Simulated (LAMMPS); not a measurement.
Consider a symmetric tilt boundary about [001] in Si (diamond structure), boundary plane (540) of one grain on (5-40) of the other (0 K).

Computed with classical force field (static), pair style tersoff, file SiCGe.tersoff (SiCGe.tersoff-Si(D)-Ge); code LAMMPS.

- boundary energy (lowest found): 1.12 J/m²
- excess volume: 0.21 Å
- Σ: 41
- rotation about the axis: 77.32 °
- disorientation (full cubic symmetry): 12.68 °
- largest excess energy of an atom: 1.3 eV
- lattice constant at 0 K: 5.432 Å
- cost: about 6 core-minutes (a rough figure)

Potential: file SiCGe.tersoff of the LAMMPS distribution; its header cites Tersoff, Phys Rev B, 39, 5566 (1989).

Caution: only 2 of 152 starts ended within 2% of the lowest energy (the lowest itself included), so a lower structure may have been missed.
